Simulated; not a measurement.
Functionals compared on the (010) surface of C54 TiSi2 (axes named by length, a < b < c, so the surface normal is the middle-length axis) in its 1x1 cell (cut with top plane Ti, bottom plane Ti), outermost plane spacing 0.72 Å in the ideal cut (one of several cuts of this face), with 1 Ti a cell over the bulk's ratio, in the program (plane waves, PAW). The structure was relaxed with PBE; the other rows are single points on it. Cutoff 420 eV (500 eV for r2SCAN).

Slab: 16 atoms, Si10Ti6, 10.3 Å thick at the start (thin: gaps and levels are the slab's own); k 9x9x1, smearing 0.1 eV, dipole-corrected; all atoms relaxed; symmetry of the start imposed; no spin, no spin-orbit, no U. These notes are the PBE run's.

```tsv
functional	work function of the top face (eV)	rough cost of the single point
PBE	3.13	–
LDA	3.41	around 2.5 core-minutes (rough)
PBEsol	3.18	roughly 2.6 core-minutes
RPBE	2.99	very roughly 2.3 core-minutes
r2SCAN	(withheld)	about 6 core-minutes (a rough figure)
```

Question: Some entries are withheld; supply them.

Answer: 
- r2SCAN, work function of the top face (eV): 3.10

The program is a quantum-chemistry and plane-wave code.
